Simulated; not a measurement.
ZnInGaO4, pressure series

Start from ZnInGaO4 (space group R3m, No. 160; a = 3.315 Å, c = 25.751 Å (hexagonal axes)). This is an ordered model with Ga and Zn in separate layers; in the real crystal they share sites at random.

Cell and atoms are relaxed at each pressure.

Level of theory: PBEsol (PAW, spin-orbit coupling left out).

```
pressure (GPa)  volume per atom (Å³/atom)
--------------  -------------------------
0                                  11.668
0.9                                11.608
2.1                                11.531
4.5                                11.383
9                                  11.131
15                                 10.836
22.5                                    ?
30                                 10.242
```

**Question.** Fit the third-order Birch–Murnaghan form P(V) = (3B₀/2)[(V₀/V)^(7/3) − (V₀/V)^(5/3)]·[1 + (3/4)(B₀′ − 4)((V₀/V)^(2/3) − 1)] (squares taken in P) to the rows shown and predict the withheld row.

**Answer.** Least squares on the printed values gives V₀ = 11.668 Å³/atom, B₀ = 172 GPa, B₀′ = 4.5; this predicts 10.518 Å³/atom, and the run gives 10.518 Å³/atom, in agreement.

Load acts through the strain it causes; cell and atoms are relaxed under it. Stability against distortions was not tested. No other phases were tried under pressure.
